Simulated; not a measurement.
F on the 1x1 (0001) surface of TiB2 (cut with top plane Ti), one in a 1x1 cell, energies for each (8.0 Å²). Energies are against ½ F2(g), without zero-point or thermal terms; each row is named by its start. No converged result for: 1 more start.

Host crystal: TiB2, a metal or without a clear band gap (PBE).

All values below come from PBE (plane waves to 420 eV, PAW).

Slab: 11 atoms, 9.6 Å thick at the start under the adsorbate (thin: gaps and levels are the slab's own); k 10x10x1, smearing 0.1 eV, dipole-corrected; 4 atoms held, the rest relaxed; each run with such symmetry as its start has; no spin, no spin-orbit, no U, no dispersion correction.

A negative adsorption energy means that the adsorbate is more stable on the surface than in its reference. Heights count from the host atoms within 0.3 Å of the top one.

| starting site | E_ads (eV) | height (Å) | nearest host atom (Å) | bonded to | Δ work function (eV) | lateral drift (Å) |
|---|---|---|---|---|---|---|
| over B at depth 1.5 Å | -5.38 | [?] | Ti 2.16 | 3 Ti | 0.08 | 0.0 |
| bridge Ti-Ti (span 3.0 Å) | [?] | [?] | Ti 2.06 | 2 Ti | [?] | 0.0 |

Q: Complete the blanks.

A: 
- over B at depth 1.5 Å, height (Å): 1.27
- bridge Ti-Ti (span 3.0 Å), E_ads (eV): -5.04
- bridge Ti-Ti (span 3.0 Å), height (Å): 1.39
- bridge Ti-Ti (span 3.0 Å), Δ work function (eV): 0.94
